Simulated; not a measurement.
The starting structures come from a database of crystals and need not be the phases stable at ambient conditions.

Consider the following.

```
SnZnP2
1.0
    4.00390     0.00000     0.00000
    0.00000     4.00390     0.00000
    0.00000     0.00000     5.62318
Zn Sn P
1 1 2
Direct
  0.00000   0.00000   0.00000
  0.50000   0.50000   0.50000
  0.00000   0.50000   0.22706
  0.50000   0.00000   0.77294
```

Space group of this cell: P-4m2. The cell is taken as given.

Method: r2SCAN (plane waves, PAW).

The current runs along the normal of the first two printed vectors; no spin-orbit coupling. Scaled by the factor s: all lengths (ions clamped). Meshes 8×8×6 and 8×8 across the current in all rows.

```tsv
s	mean pressure (GPa)	slowest mid-gap decay constant κ (1/Å)
0.98	5.4	0.101
1.00	0.1	0.082
1.02	-3.8	?
```

Take the slope of the slowest mid-gap decay constant κ against ln s from the two given rows, extrapolate to s = 1.02, and say what the run there gives.

Slope = (0.101 − 0.082) / ln 0.98 = -0.940 1/Å. The line gives 0.082 + (-0.940) × ln 1.02 = 0.063 1/Å. The run gives 0.062 1/Å, slightly under the line, by an amount comparable to the rounding of the printed values.
